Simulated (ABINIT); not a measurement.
Sensitivity of a calculation on Rb2CuMoBr6 (Fm-3m, 10 atoms in the cell) to its settings

```
CELL_PARAMETERS angstrom
      0.00000     5.21135     5.21135
      5.21135     0.00000     5.21135
      5.21135     5.21135     0.00000
ATOMIC_POSITIONS crystal
  Rb 0.75000 0.75000 0.75000
  Rb 0.25000 0.25000 0.25000
  Cu 0.50000 0.50000 0.50000
  Mo 0.00000 0.00000 0.00000
  Br 0.75245 0.24755 0.24755
  Br 0.24755 0.75245 0.75245
  Br 0.24755 0.75245 0.24755
  Br 0.75245 0.24755 0.75245
  Br 0.24755 0.24755 0.75245
  Br 0.75245 0.75245 0.24755
```
Moments meant for the start (each program seeds them in its own way; μB, in the order of the atoms Rb Rb Cu Mo Br Br Br Br Br Br): 0.0 0.0 0.0 2.0 0.0 0.0 0.0 0.0 0.0 0.0.

Base run A: PBEsol, PAW (JTH v2.0 PBE PAW, files made for PBE) in ABINIT 10.0.3, self-consistent single point.

Its settings: pseudos = [Rb.GGA_PBE-JTH.xml, Cu.GGA_PBE-JTH.xml, Mo.GGA_PBE-JTH.xml, Br.GGA_PBE-JTH.xml]; ecut = 30 Ha; pawecutdg = 60 Ha; pawxcdev = 0; ixc = -116133; nsppol = 2; occopt = 3; tsmear = 0.02 eV; ngkpt = 3 3 3; nshiftk = 1; shiftk = 0 0 0; potentials = JTH v2.0 PBE PAW; nband = 60; kptopt = 1; nstep = 80; tolvrs = 1e-10.

The starting cell comes from a database of computed structures (which also holds hypothetical and non-ambient phases and stackings), without a prior relaxation at this level. Its lattice was rescaled by a random factor within 2.5 % of one. With one magnetic atom in the cell only a parallel order is possible. The potentials were made for another functional than the one used.

ΔF is the free energy per atom less that of run A. A dash stands where there is no value to compare (another energy zero or no entropy term, no result, no spin, no clean gap, or a mesh too coarse for one). Absolute energies have different zeros for different potentials, functionals, Hubbard and dispersion terms and are not compared across them.

Run B samples the zone with one k-point, far too few for so small a cell.

A gap on the mesh is only an upper bound on the gap at that level. The Γ-centred 3 3 3 mesh misses the zone-boundary points X and L, which the 2 2 2 mesh of run E holds, so the smaller gap of run E is the closer one, though its energy is less converged. The gaps of the 3 3 3 runs are too wide.

Runs:
- B: ngkpt: 3 3 3 → 1 1 1; shiftk: 0 0 0 → 0.5 0.5 0.5
- C: pawecutdg: 60 Ha → 90 Ha
- D: usepawu: default → 1; lpawu: default → -1 2 -1 -1; upawu: default → 0 6 0 0 eV; jpawu: default → 0 0 0 0 eV [PBEsol+U]
- E: ngkpt: 3 3 3 → 2 2 2
- F: nnsclo: default → 2
- G: pawecutdg: 60 Ha → 75 Ha

```json
[
 {"run": "A", "ΔF (meV/atom)": "0.00", "pressure (GPa)": "-0.06", "largest force (eV/Å)": "0.176", "gap on the mesh (eV)": "0.733", "size of the net moment (μB/atom)": "0.30", "k-points": "4"},
 {"run": "B", "ΔF (meV/atom)": "48.7", "pressure (GPa)": "0.52", "largest force (eV/Å)": "0.188", "gap on the mesh (eV)": "–", "size of the net moment (μB/atom)": "0.30", "k-points": "1"},
 {"run": "C", "ΔF (meV/atom)": "-0.02", "pressure (GPa)": "-0.06", "largest force (eV/Å)": "0.176", "gap on the mesh (eV)": "0.733", "size of the net moment (μB/atom)": "0.30", "k-points": "4"},
 {"run": "D", "ΔF (meV/atom)": "–", "pressure (GPa)": "0.04", "largest force (eV/Å)": "0.061", "gap on the mesh (eV)": "0.849", "size of the net moment (μB/atom)": "0.30", "k-points": "4"},
 {"run": "E", "ΔF (meV/atom)": "17.5", "pressure (GPa)": "0.15", "largest force (eV/Å)": "0.127", "gap on the mesh (eV)": "0.227", "size of the net moment (μB/atom)": "0.30", "k-points": "3"},
 {"run": "F", "ΔF (meV/atom)": "0.00", "pressure (GPa)": "-0.06", "largest force (eV/Å)": "0.176", "gap on the mesh (eV)": "0.733", "size of the net moment (μB/atom)": "0.30", "k-points": "4"},
 {"run": "G", "ΔF (meV/atom)": "-0.01", "pressure (GPa)": "-0.06", "largest force (eV/Å)": "0.176", "gap on the mesh (eV)": "0.733", "size of the net moment (μB/atom)": "0.30", "k-points": "4"}
]
```

Run E against A: The free energy goes up by 17.5 meV/atom, the pressure goes from -0.06 to 0.15 GPa, the largest force goes from 0.176 to 0.127 eV/Å, the gap on the mesh goes from 0.733 to 0.227 eV and the size of the net moment stays at 0.30 μB/atom.

Run D against A: The pressure goes from -0.06 to 0.04 GPa, the largest force goes from 0.176 to 0.061 eV/Å, the gap on the mesh goes from 0.733 to 0.849 eV and the size of the net moment stays at 0.30 μB/atom.
